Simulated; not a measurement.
The reference is CsPbCl₃ in the cubic perovskite structure (space group Pm-3m, No. 221).

```
CELL_PARAMETERS angstrom
      5.61875     0.00000     0.00000
      0.00000     5.61875     0.00000
      0.00000     0.00000     5.61875
ATOMIC_POSITIONS crystal
  Cs 0.00000 0.00000 0.00000
  Pb 0.50000 0.50000 0.50000
  Cl 0.50000 0.00000 0.50000
  Cl 0.00000 0.50000 0.50000
  Cl 0.50000 0.50000 0.00000
```

Cartesian axes are those of the cell as printed.

Computed with Kohn–Sham DFT with the PBEsol functional, run with PAW and 420 eV plane waves, no spin-orbit coupling.

Modification: the cell is compressed by 0.60 % along z with no lateral relaxation; the atoms relax in the strained cell.

Predict the stress tensor and what it implies for the stiffness.

Stress of the strained cell less that of the base (GPa, compression positive):
```
   0.05    0.00    0.00
   0.00    0.05    0.00
   0.00    0.00    0.37
```

Then −Δσ_ii/ε with ε = -0.0060 gives relaxed-ion elastic constants: C33 ≈ 61 GPa.

Stability against distortions was not tested. Many cubic perovskites are stable only at high temperature; tilts and polar distortions were not tested. This is not the structure that CsPbCl3 has at room temperature and ambient pressure.
